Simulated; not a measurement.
**A computed series for BP: alloy series**

The parent structure is BP in the zinc blende structure (space group F-43m, No. 216; a = 4.548 Å).

The other end (x = 1) is LiP in the zinc blende structure (space group F-43m, No. 216; a hypothetical phase, not in the database extracts checked): 21.18 Å³/atom, gap zero; this end may not be an ambient phase.

Li replaces a fraction x of B; each row is one arrangement (x, atoms in the cell, starting space group or random), fully relaxed.

All numbers come from PBE, PAW, 420 eV (no SOC), earlier PAW set.

```json
[
 {"Li fraction x": "0", "volume per atom (Å³/atom)": "11.761"},
 {"Li fraction x": "0.25 (I-42m, 8 atoms)", "volume per atom (Å³/atom)": "13.181"},
 {"Li fraction x": "0.25 (P-4m2, 8 atoms)", "volume per atom (Å³/atom)": "13.624"},
 {"Li fraction x": "0.75 (P-4m2, 8 atoms)", "volume per atom (Å³/atom)": "?"},
 {"Li fraction x": "1", "volume per atom (Å³/atom)": "21.176"}
]
```

Fit V(x) = (1 − x) V(0) + x V(1) − b x(1 − x) with the ends held (b = 0 is Vegard's rule) to the rows shown and predict the withheld row.

Least squares on the printed values gives b = 3.80 Å³/atom, against 18.822 Å³/atom from the straight line alone (largest residual 0.222 Å³/atom); this predicts 18.110 Å³/atom, and the run gives 15.615 Å³/atom, 2.495 lower.

Each cell is one ordered arrangement of few atoms, which overstates ordering effects compared with a random alloy. No phonon test of stability was made. The final runs are not spin-polarised. Under x(Li) = 0.25, 8 atoms, P-4m2 and x(Li) = 0.75, 8 atoms, P-4m2 the cell changed shape so far that it is another structure.
